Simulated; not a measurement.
The parent structure is Al₂Au (space group Fm-3m, No. 225; a = 6.061 Å; relaxed with 0.1 eV smearing).

Structures relaxed with PBE (plane waves to 420 eV, PAW, scalar-relativistic without spin-orbit coupling).

Base:

Simulated powder pattern, Co Kα, λ = 1.79026 Å (kinematic, ideal powder, no thermal factors, no anomalous dispersion; the 10 strongest lines at most, above 2 %, up to 2θ = 90°):

| 2θ (°) | I/Imax (%) | hkl |
|---|---|---|
| 29.64 | 100 | (111) |
| 34.36 | 27 | (200) |
| 49.38 | 63 | (220) |
| 58.66 | 48 | (311) |
| 61.54 | 7.5 | (222) |
| 72.42 | 11 | (400) |
| 80.14 | 21 | (331) |
| 82.67 | 11 | (420) |

After one change:

Simulated powder pattern, Co Kα, λ = 1.79026 Å (kinematic, ideal powder, no thermal factors, no anomalous dispersion; the 10 strongest lines at most, above 2 %, up to 2θ = 90°):

```json
[
 {"2θ (°)": "29.34", "I/Imax (%)": "100"},
 {"2θ (°)": "34.01", "I/Imax (%)": "27"},
 {"2θ (°)": "48.86", "I/Imax (%)": "63"},
 {"2θ (°)": "58.02", "I/Imax (%)": "48"},
 {"2θ (°)": "60.87", "I/Imax (%)": "7.5"},
 {"2θ (°)": "71.59", "I/Imax (%)": "11"},
 {"2θ (°)": "79.19", "I/Imax (%)": "21"},
 {"2θ (°)": "81.68", "I/Imax (%)": "11"}
]
```

### Question
Which change produced these results?
A. isotropic strain +1.00 %
B. isotropic strain −1.00 %
C. isotropic strain −3.00 %
D. isotropic strain +2.50 %

### Answer
A, isotropic strain +1.00 %. Its volume per atom is 19.12 Å³ against 18.56 Å³, and its space group is Fm-3m (No. 225).

No phonon test of stability was made.

The program is a first-principles code.
